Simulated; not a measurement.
A structure of AlN 3C slid on a glide plane (in a parent form that need not be the stable one) off equilibrium:

```
CELL_PARAMETERS angstrom
      3.11347     0.00000     0.00000
     -1.55674     2.69635     0.00000
      0.00000     1.07854    15.25283
ATOMIC_POSITIONS crystal
  Al 0.00000 0.00000 0.00000
  N  0.97500 0.95000 0.12500
  Al 0.30000 0.60000 0.16667
  N  0.27500 0.55000 0.29167
  Al 0.60000 0.20000 0.33333
  N  0.57500 0.15000 0.45833
  Al 0.90000 0.80000 0.50000
  N  0.87500 0.75000 0.62500
  Al 0.20000 0.40000 0.66667
  N  0.17500 0.35000 0.79167
  Al 0.50000 0.00000 0.83333
  N  0.47500 0.95000 0.95833
```

Method: PBE (plane waves to 420 eV, PAW). Spin–orbit coupling is left out. Its k-point mesh 9×9×2, Fermi–Dirac width 0.01 eV.

### Question
What forces act on the atoms (eV/Å, in the order given)?

### Answer
| atom | Fx | Fy | Fz |
|---|---|---|---|
| Al1 | 0.000 | 1.260 | 2.764 |
| N2 | 0.000 | 0.032 | 0.047 |
| Al3 | 0.000 | 0.056 | -0.170 |
| N4 | 0.000 | -0.012 | 0.026 |
| Al5 | 0.000 | -0.001 | -0.026 |
| N6 | 0.000 | 0.000 | 0.026 |
| Al7 | 0.000 | 0.000 | -0.026 |
| N8 | 0.000 | -0.001 | 0.027 |
| Al9 | 0.000 | -0.008 | -0.026 |
| N10 | 0.000 | -0.036 | 0.037 |
| Al11 | 0.000 | -0.045 | 0.068 |
| N12 | 0.000 | -1.245 | -2.747 |
